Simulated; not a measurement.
Results of r²SCAN+rVV10 (PAW) for SnSe (Cmcm, No. 63, 4 atoms in the cell; start mp-2168; a measured phase of this formula has another space group).

Numerical settings: plane-wave cutoff 500 eV, 10×10×10 k mesh, Fermi–Dirac smearing 0.05 eV, scalar-relativistic PAW data made under PBE.

Cell (relaxed at this level):

SnSe is modelled in the orthorhombic space group Cmcm (No. 63), Pearson symbol oS8. Lattice parameters: a = 4.2472 Å, b = 11.7903 Å, c = 4.2267 Å, α = 90.00°, β = 90.00°, γ = 90.00°. Sn on 4c is surrounded by 1 Se at 2.703 Å and 4 Se at 3.005 Å (square pyramidal). Se on 4c is coordinated by 1 Sn at 2.703 Å and 4 Sn at 3.005 Å (square pyramidal). (Neighbours: up to the widest gap in distance over summed covalent radii, below 1.35, at either atom; cation-cation and far metal-metal contacts left out.)
(The calculation used a cell of 4 atoms; values per cell refer to that cell.)

Give the computed band gap.


- band gap: 0.39 eV (on the SCF k mesh)

Note: the relaxation could not lower the start's symmetry, so the cell can be a saddle point above a distorted one.

Spin–orbit coupling is not included.

Computed values are for the static lattice.

Computing time: roughly 6 core-minutes.

A start named mp-… is a Materials Project structure, which need not be a measured phase.
